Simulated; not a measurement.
Step 3 of the relaxation of Cl interstitial in fcc Al, charge 0: positions (Å) and forces (eV/Å). All values below come from PBE, PAW (plane waves to 420 eV). 4×4×4 shifted k-points, no spin polarisation. The relaxation began from host sites. No random moves were made, so the site's symmetry is held. Other starts of this defect can end lower.

```
109
Lattice="12.1259 0.0000 0.0000 0.0000 12.1259 0.0000 0.0000 0.0000 12.1259" Properties=species:S:1:pos:R:3:forces:R:3 pbc="T T T"
Al     0.0000     0.0000    -0.3318    0.0000    0.0000   -0.7577
Al     0.0000     2.3528     2.0210    0.0000    0.7577    0.0000
Al     2.3528     0.0000     2.0210    0.7577    0.0000    0.0000
Al     2.0176     2.0176     0.0034   -0.0237   -0.0237    0.0237
Al     0.0000     0.0000     4.3738    0.0000    0.0000    0.7577
Al     0.0000     2.0762     6.1202    0.0000   -0.0076   -0.0174
Al     2.0762     0.0000     6.1202   -0.0076    0.0000   -0.0174
Al     2.0176     2.0176     4.0386   -0.0237   -0.0237   -0.0237
Al     0.0000     0.0000     8.0839    0.0000    0.0000    0.0000
Al     0.0000     2.0762    10.0476    0.0000   -0.0076    0.0174
Al     2.0762     0.0000    10.0476   -0.0076    0.0000    0.0174
Al     2.0352     2.0352     8.0839   -0.0023   -0.0023    0.0000
Al     0.0000     4.0993    -0.0552    0.0000   -0.0174    0.0076
Al     0.0000     6.0629     2.0210    0.0000    0.0000    0.0000
Al     2.0762     4.0993     2.0210   -0.0076   -0.0174    0.0000
Al     2.0352     6.0629    -0.0142   -0.0023    0.0000    0.0023
Al     0.0000     4.0993     4.0972    0.0000   -0.0174   -0.0076
Al     0.0000     6.0629     6.0870    0.0000    0.0000    0.0028
Al     2.0278     4.0419     6.0629    0.0043   -0.0027   -0.0027
Al     2.0352     6.0629     4.0562   -0.0023    0.0000   -0.0023
Al     0.0000     4.0660     8.0839    0.0000    0.0028    0.0000
Al     0.0000     6.0629    10.0809    0.0000    0.0000   -0.0028
Al     2.0278     4.0419    10.1049    0.0043   -0.0027    0.0027
Al     2.0332     6.0629     8.0839    0.0106    0.0000    0.0000
Al     0.0000     8.0266    -0.0552    0.0000    0.0174    0.0076
Al     0.0000     9.7731     2.0210    0.0000   -0.7577    0.0000
Al     2.0762     8.0266     2.0210   -0.0076    0.0174    0.0000
Al     2.0176    10.1083     0.0034   -0.0237    0.0237    0.0237
Al     0.0000     8.0266     4.0972    0.0000    0.0174   -0.0076
Al     0.0000    10.0497     6.1202    0.0000    0.0076   -0.0174
Al     2.0278     8.0839     6.0629    0.0043    0.0027   -0.0027
Al     2.0176    10.1083     4.0386   -0.0237    0.0237   -0.0237
Al     0.0000     8.0599     8.0839    0.0000   -0.0028    0.0000
Al     0.0000    10.0497    10.0476    0.0000    0.0076    0.0174
Al     2.0278     8.0839    10.1049    0.0043    0.0027    0.0027
Al     2.0352    10.0907     8.0839   -0.0023    0.0023    0.0000
Al     4.0993     0.0000    -0.0552   -0.0174    0.0000    0.0076
Al     4.0993     2.0762     2.0210   -0.0174   -0.0076    0.0000
Al     6.0629     0.0000     2.0210    0.0000    0.0000    0.0000
Al     6.0629     2.0352    -0.0142    0.0000   -0.0023    0.0023
Al     4.0993     0.0000     4.0972   -0.0174    0.0000   -0.0076
Al     4.0419     2.0278     6.0629   -0.0027    0.0043   -0.0027
Al     6.0629     0.0000     6.0870    0.0000    0.0000    0.0028
Al     6.0629     2.0352     4.0562    0.0000   -0.0023   -0.0023
Al     4.0660     0.0000     8.0839    0.0028    0.0000    0.0000
Al     4.0419     2.0278    10.1049   -0.0027    0.0043    0.0027
Al     6.0629     0.0000    10.0809    0.0000    0.0000   -0.0028
Al     6.0629     2.0332     8.0839    0.0000    0.0106    0.0000
Al     4.0419     4.0419    -0.0068   -0.0027   -0.0027   -0.0043
Al     4.0660     6.0629     2.0210    0.0028    0.0000    0.0000
Al     6.0629     4.0660     2.0210    0.0000    0.0028    0.0000
Al     6.0629     6.0629    -0.0122    0.0000    0.0000   -0.0106
Al     4.0419     4.0419     4.0488   -0.0027   -0.0027    0.0043
Al     4.0462     6.0629     6.0671   -0.0088    0.0000   -0.0088
Al     6.0629     4.0462     6.0671    0.0000   -0.0088   -0.0088
Al     6.0629     6.0629     4.0542    0.0000    0.0000    0.0106
Al     4.0462     4.0462     8.0839   -0.0088   -0.0088    0.0000
Al     4.0462     6.0629    10.1007   -0.0088    0.0000    0.0088
Al     6.0629     4.0462    10.1007    0.0000   -0.0088    0.0088
Al     6.0629     6.0629     8.0839    0.0000    0.0000    0.0000
Al     4.0419     8.0839    -0.0068   -0.0027    0.0027   -0.0043
Al     4.0993    10.0497     2.0210   -0.0174    0.0076    0.0000
Al     6.0629     8.0599     2.0210    0.0000   -0.0028    0.0000
Al     6.0629    10.0907    -0.0142    0.0000    0.0023    0.0023
Al     4.0419     8.0839     4.0488   -0.0027    0.0027    0.0043
Al     4.0419    10.0981     6.0629   -0.0027   -0.0043   -0.0027
Al     6.0629     8.0797     6.0671    0.0000    0.0088   -0.0088
Al     6.0629    10.0907     4.0562    0.0000    0.0023   -0.0023
Al     4.0462     8.0797     8.0839   -0.0088    0.0088    0.0000
Al     4.0419    10.0981    10.1049   -0.0027   -0.0043    0.0027
Al     6.0629     8.0797    10.1007    0.0000    0.0088    0.0088
Al     6.0629    10.0927     8.0839    0.0000   -0.0106    0.0000
Al     8.0266     0.0000    -0.0552    0.0174    0.0000    0.0076
Al     8.0266     2.0762     2.0210    0.0174   -0.0076    0.0000
Al     9.7731     0.0000     2.0210   -0.7577    0.0000    0.0000
Al    10.1083     2.0176     0.0034    0.0237   -0.0237    0.0237
Al     8.0266     0.0000     4.0972    0.0174    0.0000   -0.0076
Al     8.0839     2.0278     6.0629    0.0027    0.0043   -0.0027
Al    10.0497     0.0000     6.1202    0.0076    0.0000   -0.0174
Al    10.1083     2.0176     4.0386    0.0237   -0.0237   -0.0237
Al     8.0599     0.0000     8.0839   -0.0028    0.0000    0.0000
Al     8.0839     2.0278    10.1049    0.0027    0.0043    0.0027
Al    10.0497     0.0000    10.0476    0.0076    0.0000    0.0174
Al    10.0907     2.0352     8.0839    0.0023   -0.0023    0.0000
Al     8.0839     4.0419    -0.0068    0.0027   -0.0027   -0.0043
Al     8.0599     6.0629     2.0210   -0.0028    0.0000    0.0000
Al    10.0497     4.0993     2.0210    0.0076   -0.0174    0.0000
Al    10.0907     6.0629    -0.0142    0.0023    0.0000    0.0023
Al     8.0839     4.0419     4.0488    0.0027   -0.0027    0.0043
Al     8.0797     6.0629     6.0671    0.0088    0.0000   -0.0088
Al    10.0981     4.0419     6.0629   -0.0043   -0.0027   -0.0027
Al    10.0907     6.0629     4.0562    0.0023    0.0000   -0.0023
Al     8.0797     4.0462     8.0839    0.0088   -0.0088    0.0000
Al     8.0797     6.0629    10.1007    0.0088    0.0000    0.0088
Al    10.0981     4.0419    10.1049   -0.0043   -0.0027    0.0027
Al    10.0927     6.0629     8.0839   -0.0106    0.0000    0.0000
Al     8.0839     8.0839    -0.0068    0.0027    0.0027   -0.0043
Al     8.0266    10.0497     2.0210    0.0174    0.0076    0.0000
Al    10.0497     8.0266     2.0210    0.0076    0.0174    0.0000
Al    10.1083    10.1083     0.0034    0.0237    0.0237    0.0237
Al     8.0839     8.0839     4.0488    0.0027    0.0027    0.0043
Al     8.0839    10.0981     6.0629    0.0027   -0.0043   -0.0027
Al    10.0981     8.0839     6.0629   -0.0043    0.0027   -0.0027
Al    10.1083    10.1083     4.0386    0.0237    0.0237   -0.0237
Al     8.0797     8.0797     8.0839    0.0088    0.0088    0.0000
Al     8.0839    10.0981    10.1049    0.0027   -0.0043    0.0027
Al    10.0981     8.0839    10.1049   -0.0043    0.0027    0.0027
Al    10.0907    10.0907     8.0839    0.0023    0.0023    0.0000
Cl     0.0000     0.0000     2.0210    0.0000    0.0000    0.0000
```

The cell's energy here lies 0.22 eV above the relaxed end, reached after 6 steps.
